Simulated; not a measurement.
**Convergence study of the plane-wave cutoff for PdIn (P4mm, 2 atoms in the cell)**

```
PdIn
1.0
    3.25975     0.00000     0.00000
    0.00000     3.25975     0.00000
    0.00000     0.00000     3.25975
In Pd
1 1
Direct
  0.50000   0.50000   0.51534
  0.00000   0.00000   0.00000
```

Method of the run: PBE (plane waves, PAW).

Base settings: basis.ecutwfc = 420 eV; kpoints.mp_grid.grid = 10 10 10; hamiltonian.xc = pbe; hamiltonian.pseudopotentials = {kind: paw} (the program's default PAW files); scf.occupations.method = gaussian; scf.occupations.width = 0.1 eV.

The second cell is the first with its lattice scaled by 0.98.

The mesh stays at the base's, so the ladder's end is converged at best in this setting alone.

The first pressure column holds the program's estimate of the finite-basis (Pulay) stress, which hides part of the cutoff error; the other is without it.

Only quantities that move along the ladder and can be compared are tabulated.

The count of work is k-points × plane waves × bands × iterations; it is no time. 

The starting cell has typed, rounded lattice constants, without a prior relaxation at this level. Its lattice was rescaled by up to half a per cent. One atom was moved a little off its site on purpose. Spin polarisation is off. In the base run, with a pressure of about 6 GPa the cell is away from its equilibrium volume at this level.

Steps (basis.ecutwfc): 145 eV; 170 eV; 190 eV; 210 eV; 230 eV; 250 eV; 295 eV; 335 eV; 380 eV; 420 eV; 460 eV; 505 eV; 565 eV; 630 eV; 735 eV; 840 eV; 1010 eV.

Task: What is the coarsest basis.ecutwfc that holds the energy of the compressed cell less the first within 0.2 meV/atom of the last step, with all finer ones?

Result: 460 eV, at 0.30 of the last step's count of work; the step before is off by 0.27 meV/atom.

Task: What is the coarsest basis.ecutwfc that holds the pressure within 0.5 GPa of the last step, with all finer ones?

Result: 295 eV, at 0.15 of the last step's count of work; the step before is off by 4.6 GPa.

Task: What is the coarsest basis.ecutwfc that holds the pressure without the Pulay estimate within 1 GPa of the last step, with all finer ones?

Result: 380 eV, at 0.23 of the last step's count of work; the step before is off by 2.1 GPa.

| basis.ecutwfc | free energy less the last step's (meV/atom) | energy of the compressed cell less the first (meV/atom) | pressure (GPa) | pressure without the Pulay estimate (GPa) | largest difference of a force vector from the last step's (eV/Å) | count of work / last |
|---|---|---|---|---|---|---|
| 145 eV | 67101.53 | -227.26 | -27.28 | -1995.12 | 1.144 | 0.088 |
| 170 eV | 29061.03 | 55.83 | -13.65 | -1059.72 | 0.150 | 0.095 |
| 190 eV | 14108.05 | 77.81 | 8.41 | -593.78 | 0.148 | 0.094 |
| 210 eV | 6833.08 | 45.42 | -5.49 | -326.93 | 0.264 | 0.12 |
| 230 eV | 3238.47 | 50.25 | 9.80 | -173.61 | 0.193 | 0.10 |
| 250 eV | 1381.88 | 103.64 | 10.09 | -83.02 | 0.003 | 0.12 |
| 295 eV | 168.67 | 65.32 | 5.53 | -9.90 | 0.018 | 0.15 |
| 335 eV | 18.64 | 66.14 | 5.60 | 3.41 | 0.004 | 0.18 |
| 380 eV | 3.69 | 65.34 | 5.55 | 5.44 | 0.001 | 0.23 |
| 420 eV | 2.47 | 65.23 | 5.53 | 5.45 | 0.001 | 0.27 |
| 460 eV | 1.26 | 65.08 | 5.51 | 5.44 | 0.001 | 0.30 |
| 505 eV | 0.57 | 65.00 | 5.50 | 5.48 | 0.000 | 0.36 |
| 565 eV | 0.33 | 64.99 | 5.50 | 5.50 | 0.000 | 0.41 |
| 630 eV | 0.22 | 64.97 | 5.50 | 5.49 | 0.000 | 0.49 |
| 735 eV | 0.11 | 64.96 | 5.50 | 5.50 | 0.000 | 0.62 |
| 840 eV | 0.05 | 64.96 | 5.50 | 5.50 | 0.000 | 0.77 |
| 1010 eV | 0.00 | 64.96 | 5.50 | 5.50 | 0.000 | 1.0 |

The energy difference between the two cells stays within 1 meV/atom of the last step's from 380 eV on, the total only from 505 eV on: much of the error is common to both cells and cancels.

At the lowest cutoff the pressure without the Pulay estimate lies 2000 GPa under the last step's, the usual sign of Pulay stress in an incomplete plane-wave basis.

Keys are those of the program.
